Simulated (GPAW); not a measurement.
GPAW 25.7.0, DFT, PBE, plane waves, PAW datasets of gpaw-data 1.0.1: NaMgF3 (from the phase in space group 221, mp-560399) (F3NaMg), 5 atoms. Basis and mesh were picked for this test and aren't claimed converged.

```
Quantity                                                              Result
-------------------------------------------  -------------------------------
cell                                         3.95, 3.95, 3.95 Å; 90, 90, 90°
task                                                                     scf
mode.name                                                                 pw
mode.ecut                                                             500 eV
xc                                                                       PBE
k mesh                                                                 4×4×4
kpts.gamma                                                              true
occupations.name                                                 fermi-dirac
occupations.width                                                   0.001 eV
convergence.density (electrons an electron)                            1e-05
maxiter                                                                  150
parallel.kpt                                                               2
parallel.band                                                              1
parallel.domain                                                            1
parallel.sl_auto                                                       false
parallel.augment_grids                                                  true
eigensolver.name                                               dav (default)
eigensolver.niter                                                2 (default)
mixer.method                                              separate (default)
convergence.eigenstates (eV² an electron)                    4e-08 (default)
convergence.energy (eV an electron)                         0.0005 (default)
k-points after symmetry                                                   10
bands                                                                     27
electrons                                                                 38
plane waves                                                             1596
coarse grid                                                         21*21*21
symmetry operations                                                       48
```

One run each.

All on 2 ranks. Base settings, kept where nothing else is said: mixer.backend = pulay (default), mixer.beta = 0.05 (default), mixer.nmaxold = 5 (default), mixer.weight = 50 (default). The settings tried:
- mixer.beta = 0.6, mixer.nmaxold = 8, mixer.weight = 1
- mixer.beta = 0.2
- mixer.beta = 0.1
- mixer.backend = fft, mixer.beta = 0.2
- mixer.backend = broyden, mixer.beta = 0.4, mixer.nmaxold = 8
- the base settings
- mixer.beta = 0.1, mixer.nmaxold = 10
- mixer.beta = 0.1, mixer.nmaxold = 3, mixer.weight = 1
- mixer.nmaxold = 16, mixer.weight = 100
- mixer.backend = broyden, mixer.beta = 0.2
- mixer.beta = 0.1, mixer.nmaxold = 1
- mixer.beta = 0.4, mixer.nmaxold = 8, mixer.weight = 1
- mixer.backend = fft
- mixer.beta = 0.3, mixer.nmaxold = 3, mixer.weight = 1

### Question
Which settings need the fewest SCF iterations, which the most, and do any fail to converge?

### Answer
Fewest SCF iterations, with those close behind: mixer.beta = 0.6, mixer.nmaxold = 8, mixer.weight = 1 (9); mixer.beta = 0.4, mixer.nmaxold = 8, mixer.weight = 1 (10); mixer.backend = broyden, mixer.beta = 0.4, mixer.nmaxold = 8 (11); mixer.beta = 0.2 (11); mixer.backend = fft, mixer.beta = 0.2 (12). Most among those that reach the base run's result: mixer.beta = 0.1, mixer.nmaxold = 1 (85). All converged.

```csv
setting,SCF iterations,end
"mixer.beta = 0.6, mixer.nmaxold = 8, mixer.weight = 1",9,converged
"mixer.beta = 0.4, mixer.nmaxold = 8, mixer.weight = 1",10,converged
"mixer.backend = broyden, mixer.beta = 0.4, mixer.nmaxold = 8",11,converged
mixer.beta = 0.2,11,converged
"mixer.backend = fft, mixer.beta = 0.2",12,converged
"mixer.beta = 0.3, mixer.nmaxold = 3, mixer.weight = 1",13,converged
"mixer.beta = 0.1, mixer.nmaxold = 10",13,converged
mixer.beta = 0.1,14,converged
"mixer.backend = broyden, mixer.beta = 0.2",16,converged
"mixer.nmaxold = 16, mixer.weight = 100",17,converged
"mixer.beta = 0.1, mixer.nmaxold = 3, mixer.weight = 1",18,converged
the base settings,19,converged
mixer.backend = fft,19,converged
"mixer.beta = 0.1, mixer.nmaxold = 1",85,converged
```
